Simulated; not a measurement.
```
CuI
1.0
    0.02391     2.96312     2.95955
    3.00737    -0.01025     2.99371
    2.95465     2.94456     0.04247
I Cu
1 1
Direct
  0.75151   0.74619   0.75455
  0.99849   0.00381   0.99545
```

No spin polarisation.

Computed with Kohn–Sham DFT with the PBEsol functional, run with PAW and 420 eV plane waves, scalar-relativistic without spin-orbit coupling. Settings: 10×10×10 k-points, 0.05 eV Fermi–Dirac smearing.

Task: Predict the space group, valence-band top at Γ and gap character.

Result: The space group is P1 (No. 1). The valence-band top at Γ (three highest levels, from the VBM) is 0.00, -0.02, -0.05 eV and the gap character is direct at Γ.

Spin-orbit coupling is missing from the scalar runs, and it is large for I. The cell is zincblende CuI (F-43m when unstrained) under a small imposed strain, held fixed while the atoms relaxed. The strain lowers the symmetry and splits the valence-band top. Cells without starting moments had no spin polarisation.
